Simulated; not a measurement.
Subject: the formation energy of BaAl4 (I4/mmm) from the elements. Reaction: Ba (bcc) + 4 Al (fcc) → BaAl4 (I4/mmm). A negative value means that the right-hand side lies lower. The value is per atom of the solid.

BaAl4 (I4/mmm), 5 atoms in the cell, k-point mesh 12×12×12 on the run's own vectors.
```
Al4Ba
1.0
    0.00000    -4.57182     0.00000
    4.57182     0.00000     0.00000
   -2.28591     2.28591     5.66172
Ba Al
1 4
Cartesian
  0.00000   0.00000   0.00000
  0.00000  -2.28591   2.83086
  2.28591   0.00000   2.83086
  0.00000   0.00000   4.31358
  2.28591  -2.28591   1.34815
```

Ba (bcc, Im-3m), 1 atom in the cell, k-point mesh 18×18×18 on the run's own vectors. Conventional cell: a = 5.0200 Å, b = 5.0200 Å, c = 5.0200 Å, α = 90.00°, β = 90.00°, γ = 90.00°.

Al (fcc, Fm-3m), 1 atom in the cell, k-point mesh 26×26×26 on the run's own vectors. Conventional cell: a = b = c = 4.042 Å, α = β = γ = 90.00°.

All numbers come from an electronic-structure code, plane waves with PAW, the program's default PAW set, cutoff 420 eV. The structures are at rest with PBE. Neutral cells; Fermi-Dirac smearing of at most 0.10 eV in the solids, energies taken to zero width. A dispersion term (D3(BJ), or D4 for r2SCAN) was computed beside these levels and is taken off wherever the name lacks it. Nuclei at rest; no vibrational terms. No structure search was made; lower ones may exist. Spin-orbit coupling is left out.

What value does PBE give?

-0.25 eV/atom, for Ba (bcc) + 4 Al (fcc) → BaAl4 (I4/mmm).
